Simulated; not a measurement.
This concerns the energy of the reaction as written. Reaction: 12 cell B → cell A. The sign is products less reactants.

Cell A: a slab of composition P96 built on P (black phosphorus, Cmce) (010), with 48 atoms on that crystal's sites, 96 atoms, rectangular cell of 13.29 × 12.48 Å (165.9 Å²), symmetry P1 within 0.02 Å, 7.6 Å thick under 15 Å of vacuum, in-plane vectors held at the crystal's; planes from bottom to top: P24 × 4, in two layers, the upper one turned at right angles to the lower and, to fit the shared cell, stretched along its armchair direction and squeezed along its zigzag direction; its two faces unlike (dipole correction applied); spin state with PBE: run without spin, k-point mesh 2×2×1.
```
P
1.0
   13.29098     0.00000     0.00000
    0.00000    12.48166     0.00000
    0.00000     0.00000    23.07333
P
96
Direct
  0.00029   0.01931   0.43339
  0.99958   0.30977   0.34406
  0.12455   0.13883   0.43611
  0.12446   0.19255   0.34152
  0.00007   0.36156   0.43821
  0.00024   0.63786   0.33709
  0.12554   0.47937   0.43451
  0.12549   0.52086   0.33941
  0.00046   0.69124   0.43170
  0.00010   0.97929   0.33793
  0.12547   0.80981   0.42880
  0.12525   0.86191   0.33445
  0.24955   0.01909   0.43559
  0.25022   0.30952   0.34439
  0.37454   0.13830   0.43689
  0.37477   0.19087   0.34273
  0.25115   0.36046   0.43840
  0.25019   0.63943   0.33711
  0.37524   0.48019   0.43225
  0.37549   0.52123   0.33686
  0.24991   0.69038   0.43134
  0.25015   0.98012   0.34060
  0.37564   0.80873   0.43029
  0.37564   0.86273   0.33588
  0.50016   0.02024   0.43657
  0.49991   0.30782   0.34258
  0.62560   0.13911   0.43900
  0.62480   0.18998   0.34495
  0.49998   0.36106   0.43733
  0.50057   0.63884   0.33524
  0.62493   0.48110   0.43436
  0.62504   0.51998   0.33913
  0.50003   0.68960   0.42974
  0.50064   0.97965   0.34143
  0.62501   0.80870   0.43228
  0.62517   0.86139   0.33785
  0.75044   0.02069   0.43345
  0.74958   0.30784   0.34191
  0.87595   0.13958   0.43822
  0.87526   0.19106   0.34377
  0.74953   0.36164   0.43618
  0.75039   0.63735   0.33492
  0.87488   0.48057   0.43649
  0.87540   0.52005   0.34147
  0.75065   0.69050   0.42929
  0.75045   0.97898   0.33831
  0.87491   0.80988   0.43076
  0.87528   0.86064   0.33646
  0.97248   0.99897   0.66104
  0.69125   0.00034   0.56537
  0.85986   0.12455   0.66286
  0.80630   0.12483   0.56956
  0.63806   0.99904   0.65877
  0.36115   0.00083   0.56459
  0.52665   0.12562   0.66022
  0.47493   0.12676   0.56673
  0.30919   0.99847   0.65807
  0.02628   0.00108   0.56742
  0.19610   0.12351   0.66232
  0.14162   0.12506   0.56921
  0.97478   0.24909   0.66007
  0.69243   0.25064   0.56727
  0.86217   0.37567   0.66149
  0.80912   0.37398   0.56826
  0.64132   0.25021   0.66047
  0.35925   0.25123   0.56646
  0.52816   0.37639   0.66364
  0.47462   0.37556   0.57016
  0.30801   0.25075   0.65958
  0.02481   0.24809   0.56668
  0.19225   0.37437   0.66026
  0.13908   0.37372   0.56707
  0.97436   0.50150   0.65753
  0.69425   0.49869   0.56678
  0.85954   0.62519   0.65784
  0.80744   0.62543   0.56448
  0.64146   0.50133   0.66038
  0.35921   0.49944   0.56628
  0.52564   0.62437   0.65926
  0.47421   0.62460   0.56572
  0.30389   0.50075   0.65948
  0.02527   0.49959   0.56384
  0.18988   0.62527   0.65727
  0.13921   0.62593   0.56390
  0.97204   0.75120   0.65995
  0.69150   0.74952   0.56708
  0.85739   0.87528   0.65900
  0.80600   0.87482   0.56559
  0.63848   0.75017   0.66048
  0.35899   0.74926   0.56631
  0.52414   0.87450   0.65737
  0.47427   0.87387   0.56376
  0.30527   0.74861   0.65958
  0.02480   0.75135   0.56637
  0.19355   0.87537   0.65810
  0.14073   0.87554   0.56485
```

Cell B: a slab of P (black phosphorus, Cmce) cut along (010), 8 atoms, rectangular cell of 3.32 × 4.16 Å (13.8 Å²), symmetry Pbcm within 0.02 Å, 7.2 Å thick under 16 Å of vacuum, in-plane vectors held at the crystal's; planes from bottom to top: P2 × 4, in two layers with no bond between them; all atoms within 0.5 Å of the crystal's sites, in a cell too small to show a reconstruction; spin state with PBE: run without spin, k-point mesh 9×7×1.
```
CELL_PARAMETERS angstrom
      3.32275     0.00000     0.00000
      0.00000     4.16055     0.00000
      0.00000     0.00000    22.97853
ATOMIC_POSITIONS crystal
  P  0.00000 0.07191 0.43658
  P  0.00000 0.92721 0.34235
  P  0.50000 0.42809 0.43658
  P  0.50000 0.57279 0.34235
  P  0.50000 0.07279 0.65765
  P  0.50000 0.92809 0.56342
  P  0.00000 0.42721 0.65765
  P  0.00000 0.57191 0.56342
```

Computed with an electronic-structure code (plane waves, PAW), the program's default PAW set, cutoff 420 eV, 500 eV for r2SCAN. The structures are at rest with PBE+D3(BJ), within the held lattices; other levels are single points on them. HSE06 runs on coarser k-point meshes, mended by the PBE difference between the two meshes. Neutral cells; Fermi-Dirac smearing of at most 0.05 eV in the solids, energies taken to zero width. The lattices are those relaxed with PBE+D3(BJ) or held as stated, so at other levels the solids can be strained, which adds to the spread. Larger cells are relaxed from a start prepared with the learned potential CHGNet, on a coarser mesh till forces fall under 0.03 eV/Å, which some starts already meet. A dispersion term (D3(BJ), or D4 for r2SCAN) was computed beside these levels and is taken off wherever the name lacks it. Static lattices, no vibrational contributions. The structures are the rest points that the relaxations reached, not proven lowest. Values are for these cell sizes. The cells' k-point meshes differ in density, so the last digit is unsettled.

Q: Estimate the value that PBE+D3(BJ) returns for this input.

A: 2.70 eV, for 12 cell B → cell A. This holds the strain energy of cell A's upper layer as well as the change in stacking, so it is not the cost of the turn alone.

Q: How does the value move with the functional?

A: 
```json
[
 {"Level": "PBE", "value (eV)": "2.10", "less PBE+D3(BJ)": "-0.60"},
 {"Level": "r2SCAN", "value (eV)": "2.08", "less PBE+D3(BJ)": "-0.62"},
 {"Level": "r2SCAN+D4", "value (eV)": "2.26", "less PBE+D3(BJ)": "-0.44"},
 {"Level": "HSE06", "value (eV)": "2.19", "less PBE+D3(BJ)": "-0.51"}
]
```

The levels shown span 0.62 eV, from r2SCAN (2.08) to PBE+D3(BJ) (2.70).

The program is a first-principles code.
